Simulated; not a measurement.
# Energy of TiB2 (space group No. 70) less that of AlB2-type TiB2, by level of theory

The cell in space group No. 70 is hypothetical: TiB2 set in the C54 (TiSi2-type) structure. No measured value is used here.

Put these levels in order of the energy of TiB2 (space group No. 70) less that of AlB2-type TiB2 that they give for TiB2, smallest first: PBE, PBE-D3(BJ), PBEsol.

PBE (1161 meV/atom), PBEsol (1186 meV/atom), PBE-D3(BJ) (1208 meV/atom)

Each level is taken at its own relaxed cell. The program's density-functional and Hartree–Fock values are scalar-relativistic unless marked +SOC, with PAW data made under PBE.
